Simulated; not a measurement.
**LaCoO3, pressure series**

The reference is LaCoO₃ (space group R-3c, No. 167; ferromagnetic).

```
LaCoO3
1.0
    2.70178     1.55988     4.31052
   -2.70178     1.55988     4.31052
    0.00000    -3.11975     4.31052
La O Co
2 6 2
Cartesian
  0.00000   0.00000   3.23289
  0.00000   0.00000   9.69868
 -0.28322  -1.55988   5.38815
  1.49250   0.53466   5.38815
 -1.20928   1.02521   5.38815
  0.28322   1.55988   7.54342
 -1.49250  -0.53466   7.54342
  1.20928  -1.02521   7.54342
  0.00000   0.00000   0.00000
  0.00000   0.00000   6.46579
```

Cell and atoms are relaxed at each pressure.

Computed with Kohn–Sham DFT with the PBEsol functional, run with PAW and 420 eV plane waves, without spin-orbit coupling.

```tsv
pressure (GPa)	volume per atom (Å³/atom)
0	10.900
0.3	10.882
0.7	?
1.5	10.814
3	10.731
5	10.624
```

**Question.** Fit the third-order Birch–Murnaghan form P(V) = (3B₀/2)[(V₀/V)^(7/3) − (V₀/V)^(5/3)]·[1 + (3/4)(B₀′ − 4)((V₀/V)^(2/3) − 1)] (squares taken in P) to the rows shown and predict the withheld row.

**Answer.** Least squares on the printed values gives V₀ = 10.900 Å³/atom, B₀ = 188 GPa, B₀′ = 3.1; this predicts 10.859 Å³/atom, and the run gives 10.859 Å³/atom, in agreement.

Load acts through the strain it causes; cell and atoms are relaxed under it. Stability against distortions was not tested. Competing high-pressure phases were not computed. No Hubbard U is applied and the magnetic state is the run's own (LaCoO3 ferromagnetic); real LaCoO3 is non-magnetic (low-spin Co³⁺) at low temperature. That state and antiferromagnetic order, which both fit in this cell, are not compared here and can change the volumes and the bulk modulus.
